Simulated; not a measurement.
By hand: energy change on adding O to slab B from O2 (gas)

We look at the energy change on adding O to slab B from O2 (gas). Reaction: cell B + 1/2 O2 (gas) → cell A. The sign is products less reactants.

A: a slab of ZrC (rock salt, Fm-3m) cut along (100), 9 atoms, oblique cell of 3.33 × 4.71 Å (11.1 Å²), symmetry Pm, 8.2 Å thick under 17 Å of vacuum, in-plane vectors held at the crystal's; planes from bottom to top: ZrC × 4 | O, its two faces unlike (dipole correction applied); added, foreign or displaced atoms, above the top plane: O bound to 1 C at 1.41 Å; against B it holds O more, on a cell with two atoms a plane. Spin state of A with PBE: no moments.

B: a slab of ZrC (rock salt, Fm-3m) cut along (100), 8 atoms, oblique cell of 3.33 × 4.71 Å (11.1 Å²), symmetry P4/nmm, 7.0 Å thick under 16 Å of vacuum, in-plane vectors held at the crystal's; planes from bottom to top: ZrC × 4; all atoms within 0.5 Å of the crystal's sites, so no reconstruction; spin state with PBE: run without spin.

Setting: static, neutral cells (PAW) whose structures rest at the PBE level. The program runs with its default PAW set. Other levels take these structures. The lattices are those relaxed with PBE, so at other levels the solids can be strained, which adds to the spread. r2SCAN was run with a D4 dispersion term, which is taken off here; PBEsol was run without one.

Total energies of the cells in eV, at zero smearing width. They compare only within one column; the weights balance every element.

```tsv
cell	atoms	weight	r2SCAN	PBEsol
A: ZrC(100) slab with O	9	+1	-18361.32717	-18067.39419
B: ZrC(100) slab	8	−1	-17792.42173	-17506.07271
O2 (gas)	2	−1/2	-1131.96020	-1116.56354
```

r2SCAN: (-18361.32717) − (-17792.42173) − 1/2 × (-1131.96020) = -2.925 eV.

PBEsol: (-18067.39419) − (-17506.07271) − 1/2 × (-1116.56354) = -3.040 eV.

What follows from the r2SCAN value: Per mole of the reaction as written, -2.925 eV × 96.485 = -282.2 kJ.
